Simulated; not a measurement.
**NaCl, response to strain**

The parent structure is NaCl in the rock salt structure (space group Fm-3m, No. 225).

```yaml
crystal:
  lattice:
    - [0.00000, 2.84777, 2.84777]
    - [2.84777, 0.00000, 2.84777]
    - [2.84777, 2.84777, 0.00000]
  atoms:
    - { symbol: Na, position: [0.00000, 0.00000, 0.00000] }
    - { symbol: Cl, position: [0.50000, 0.50000, 0.50000] }
```

Cartesian axes are those of the cell as printed.

Strains are applied to the cell and any free atomic positions relax; under biaxial strain the out-of-plane vector relaxes too.

The values are results of PBE (PAW, without spin-orbit coupling), not measurements.

Notes on the quantities. energy relative to the base: free energy F.

| biaxial strain, plane normal [111], relaxed out of plane (%) | energy relative to the base (meV/atom) |
|---|---|
| 0 | 0.0 |
| 0.42 | 0.1 |
| 0.83 | 0.4 |
| 1.25 | ? |
| 1.67 | 1.7 |
| 2.08 | 2.6 |
| 2.5 | 3.7 |

Problem. Fit ΔE = Aε² + Bε³ (ε in %) to the rows shown and predict the withheld row.

Solution. Least squares on the printed values gives A = 0.632 and B = -0.016 meV/atom (largest residual 0.0 meV/atom); this predicts 1.0 meV/atom, and the run gives 0.9 meV/atom, in agreement.

Stability against distortions was not tested.
